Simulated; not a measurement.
B interstitial started as a split pair with Si in silicon: one set of geometries, relaxed with PBE, evaluated (PAW, plane waves to 420 eV, 500 eV under r2SCAN) with PBE, r2SCAN.

Set-up: 64-site cell; 2×2×2 shifted k-points; start: split with Si along <100>, and the pair stays split in each charge state, so the levels are this arrangement's and not those of the lowest boron interstitial, which can change site with charge; charged states image-corrected; energies good to tenths of an eV.

```json
[
 {"quantity": "host gap (eV)", "PBE": "0.61", "r2SCAN": "0.79"},
 {"quantity": "ε(+1/0) above the VBM (eV)", "PBE": "0.35", "r2SCAN": "0.45"},
 {"quantity": "ε(0/−1) above the VBM (eV)", "PBE": "0.47", "r2SCAN": "not settled"},
 {"quantity": "neutral formation energy against alpha boron (eV)", "PBE": "3.71", "r2SCAN": "3.86"},
 {"quantity": "largest moment on one atom at charge 0 (μB)", "PBE": "0.08", "r2SCAN": "0.09"}
]
```

PBE narrows the gap by 0.18 eV against r2SCAN, the highest level run, and puts ε(+1/0), the one level settled under both, 0.10 eV closer to the valence-band maximum.

The program is an electronic-structure code.
